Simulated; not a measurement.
Levels about the gap of amorphous Si28C16N24CoH8 (77 atoms in a cell of 1008 Å³, 2.28 g/cm³; zone centre alone, so wide bands show as single levels with stretches between that a denser mesh fills), at the geometry that PBE relaxed, where it gives 0.0 GPa on a denser mesh. Exact exchange is cut at the faces of this small cell, which leaves a finite-size error. The participation number counts the atoms over which a state spreads; weights are charges in smoothed Voronoi cells. The levels come from a single point, so bond lengths are those of that geometry. Method of the levels: HSE06, scalar-relativistic without spin-orbit coupling. Sampling: the zone centre alone; Fermi-Dirac width 0.01 eV; collinear spin, started from moments on atoms; no Hubbard U, moments started parallel, and no other order was tried (at the end a net moment of 1.0 μB, with unpaired spins of both signs, a broken-symmetry state; no other order was tried). In the spin-polarised cell the level spacing at the Fermi energy can part levels of unlike spin. That spacing, 0.98 eV here, is a value of this cell and mesh.

The cell was made by melting and quenching with the CHGNet potential and then relaxed with DFT. N atoms were pushed apart under 1.9 Å during the dynamics, to hinder bonds among them. The hot cell started wider than the set density and was brought back towards it in steps. It is the lowest in DFT energy of 2 quenches. It is a model cell: composition and starting density were chosen by hand, and all elements were melted together. No dispersion term was used. Its density started from a set value of 2.39 and ended at 2.28 g/cm³. Cooling (nominally 630 K/ps over its main leg) ran many orders faster than in experiment, which tends to leave more defects and strain. Values belong to this one cell and scatter from quench to quench. The volume was free in the relaxation, at fixed shape. Stress components on the final sampling reach 2.1 GPa. On a 2×2×2 Γ-centred mesh force components of up to 0.21 eV/Å stay, since the relaxation ran on the zone centre alone.

| E - E(highest filled), eV | filling | spin | participation number | largest on | weight Si | weight C | weight Co | weight N |
|---|---|---|---|---|---|---|---|---|
| -0.77 | filled | up | 18.0 | Si, 3 neighbours | 0.33 | 0.34 | 0.07 | 0.23 |
| -0.70 | filled | up | 12.5 | C, 3 neighbours | 0.41 | 0.27 | 0.01 | 0.24 |
| -0.69 | filled | dn | 9.5 | Co, 4 neighbours | 0.34 | 0.21 | 0.27 | 0.15 |
| -0.53 | filled | dn | 15.5 | Si, 4 neighbours | 0.63 | 0.09 | 0.07 | 0.19 |
| -0.48 | filled | up | 23.3 | C, 3 neighbours | 0.52 | 0.18 | 0.02 | 0.25 |
| -0.09 | filled | up | 14.1 | Co, 4 neighbours | 0.28 | 0.29 | 0.20 | 0.16 |
| 0.00 | filled | dn | 11.8 | C, 3 neighbours | 0.23 | 0.46 | 0.07 | 0.23 |
| 0.98 | empty | up | 21.5 | Si, 3 neighbours | 0.61 | 0.15 | 0.04 | 0.17 |
| 1.03 | empty | dn | 20.3 | Si, 3 neighbours | 0.61 | 0.15 | 0.02 | 0.18 |
| 1.33 | empty | up | 19.9 | C, 3 neighbours | 0.28 | 0.43 | 0.03 | 0.22 |
| 1.45 | empty | up | 17.5 | Si, 3 neighbours | 0.44 | 0.24 | 0.13 | 0.14 |
| 1.52 | empty | dn | 21.2 | C, 3 neighbours | 0.36 | 0.26 | 0.07 | 0.23 |
| 1.56 | empty | dn | 9.7 | C, 3 neighbours | 0.33 | 0.33 | 0.01 | 0.22 |
| 1.68 | empty | up | 26.4 | C, 3 neighbours | 0.42 | 0.27 | 0.03 | 0.22 |

Most localised among these is the filled level at -0.69 eV, on a Co atom, which has 4 neighbours (C 1.70 Å, Si 2.09 Å, Si 2.35 Å, Si 2.51 Å).
